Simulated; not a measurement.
Defect migration in rock-salt TiN: Cu-vacancy pair (Cu on one host Ti site, one Ti site vacant), neutral cell. The step: the Cu atom itself jumps into the vacancy (Cu-vacancy distance between ideal sites 3.00 Å throughout); the atom moves 1.80 Å along (0.00, 0.30, 0.30) of the unit cell; the moving atom starts with neighbours 2 N at 1.90, 2 N at 2.24 Å and ends with 2 N at 1.90, 2 N at 2.24 Å. DFT values are from the program (plane-wave PAW, 420 eV unless said) in a cell of 64 host sites, spin-restricted, static, with no finite-size correction. Forms of the defect that were not tried may lie lower. For the PBE band: the saddle point's order was not checked, and it lies on a symmetry element of the cell, where a band can be held.

```
Level                                                                           Forward barrier (eV)  Cost of the band or of the saddle's single point
------------------------------------------------------------------------------  --------------------  ------------------------------------------------
CHGNet universal potential (has no charge state), its own band                                  0.15                                                 -
PBE, a 2×2×2 k-point mesh shifted by half a step, band relaxed                                  0.25                          roughly 100 core-minutes
PBE, a 4×4×4 k-point mesh shifted by half a step, same geometries                               0.26            about 30 core-minutes (a rough figure)
r2SCAN at 500 eV, a 2×2×2 k-point mesh shifted by half a step, same geometries                   ___             about 9 core-minutes (a rough figure)
```

### Question
Some entries are withheld; supply them.

### Answer

- r2SCAN at 500 eV, a 2×2×2 k-point mesh shifted by half a step, same geometries, Forward barrier (eV): 0.24

The program is an electronic-structure code.
